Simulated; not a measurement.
```xyz
2
Lattice="0.0085 2.2877 2.2587 2.2877 0.0085 2.2587 2.2962 2.2962 0.0000" Properties=species:S:1:pos:R:3 pbc="T T T"
Zn     0.0000     0.0000    -0.0040
O      3.4443     3.4443     3.3921
```

Method: r2SCAN with spin-orbit coupling, rigid bands (plane waves, PAW). Condition of this run: uniaxial stress along [110] of -1 GPa (compression positive) (the target of the relaxation). How the cell was made: cell and atoms relaxed with r2SCAN, then loaded as said.

### Question
Predict the hole conductivity mass (n e² τ/σ) at 300 K, by direction if it differs.

### Answer
1.73 (x), 1.73 (y), 1.67 (z) mₑ, from the diagonal of the conductivity tensor along the cubic axes. Under this load x and y are not principal axes: holes are heavier along [110] than along [1-10].

### Question
What conductivity effective mass do dilute electrons have at 300 K?

### Answer
0.195 mₑ.

### Question
And the band gap?

### Answer
1.09 eV at this level; semilocal functionals usually fall short of the measured gap.

Rigid bands, one relaxation time for all states, no polarons.

Zincblende ZnO under load (space group Imm2) is not the form stable at room temperature and pressure; it is a metastable, high-pressure, high- or low-temperature or hypothetical form.
